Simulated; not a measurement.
The structure below was relaxed with PBEsol/PAW, scalar-relativistic without spin-orbit coupling.

Space group C2/m (No. 12); a = 11.786 Å, b = 7.034 Å, c = 6.891 Å, α = γ = 90.00°, β = 93.22°

```tsv
atom	site	symmetry	x	y	z
Cs	4i	m	0.1830	0.5000	0.2070
W	2a	2/m	0.0000	0.0000	0.0000
Te	4i	m	0.0920	0.0000	0.3637
F	8j	1	0.3957	0.3009	0.0730
```

Q: Write out a cell with all atoms.

A: 
```
Cs2WTe2F4
1.0
   11.78599     0.00000     0.00000
    0.00000     7.03380     0.00000
   -0.38761     0.00000     6.88041
Cs W Te F
4 2 4 8
Cartesian
  7.96930   0.00000   1.42409
  3.42908   0.00000   5.45632
  2.07631   3.51690   1.42409
  9.32208   3.51690   5.45632
  0.00000   0.00000   0.00000
  5.89300   3.51690   0.00000
 10.45557   0.00000   4.37790
  0.94282   0.00000   2.50251
  4.56257   3.51690   4.37790
  6.83582   3.51690   2.50251
  6.76282   2.11654   6.37795
  4.63557   4.91726   0.50246
  4.63557   2.11654   0.50246
  6.76282   4.91726   6.37795
  0.86983   5.63344   6.37795
 10.52856   1.40036   0.50246
 10.52856   5.63344   0.50246
  0.86983   1.40036   6.37795
```
This is the conventional cell.

Stability against distortions was not tested. No Hubbard U is applied, and correlation can decide whether such a compound is a metal. All final runs are without spin polarisation. The cell was made from Cs2WO2F4 by this change: O → Te; the result is a hypothetical phase, not in the database extracts checked. Cs2WTe2F4 changed shape or symmetry markedly on relaxing and may have left the parent's structure type. Cs2WTe2F4 has a high density of states at the Fermi level and may be magnetic at this level.
